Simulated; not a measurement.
# Carrier properties of SnS2 (P-3m1)

Data:

```
SnS2
1.0
    3.62598     0.00000     0.00000
   -1.81299     3.14019     0.00000
    0.00000     0.00000     5.57346
Sn S
1 2
Cartesian
  0.00000   0.00000   0.00000
  0.00000   2.09346   1.47384
  1.81299   1.04673   4.09962
```

Level of theory: PBEsol+D3BJ with spin-orbit coupling, rigid bands (plane waves, PAW). Condition of this run: spin-orbit coupling switched on. Geometry: cell and atoms relaxed with PBEsol+d3bj.

```
Quantity                                                                                                                                                           Value
---------------------------------------------------------------------------------------------------------------------------------------  -------------------------------
band gap                                                                                                                                                         0.95 eV
electron conductivity mass (300 K, dilute)                                                                                               0.34 (x), 0.34 (y), 0.33 (z) mₑ
hole conductivity mass (300 K, dilute)                                                                                                     2.6 (x), 2.6 (y), 0.26 (z) mₑ
effective density of states N_c (300 K)                                                                                                                      3.4e19 cm⁻³
effective density of states N_v (300 K)                                                                                                                      1.2e20 cm⁻³
density-of-states mass, electrons                                                                                                                                1.23 mₑ
density-of-states mass, holes                                                                                                                                     2.8 mₑ
Seebeck coefficient, n-type 1e19 cm⁻³, 300 K                                                                                                                   -322 μV/K
best n-type power factor at 300 K for τ = 10 fs (best axis; densities from 1e16 to 1e21 cm⁻³ tried, whether or not they can be reached)     16.9 μW/(cm·K²) at 1e20 cm⁻³
Seebeck coefficient, p-type 1e19 cm⁻³, 300 K                                                                                                                    401 μV/K
best p-type power factor at 300 K for τ = 10 fs (best axis; densities from 1e16 to 1e21 cm⁻³ tried, whether or not they can be reached)       33 μW/(cm·K²) at 1e20 cm⁻³
```

Rigid bands; masses and Seebeck coefficients take one relaxation time τ for all states and one kind of carrier; polarons and phonon drag are left out. Geometry: cell and atoms relaxed with PBEsol+D3(BJ).
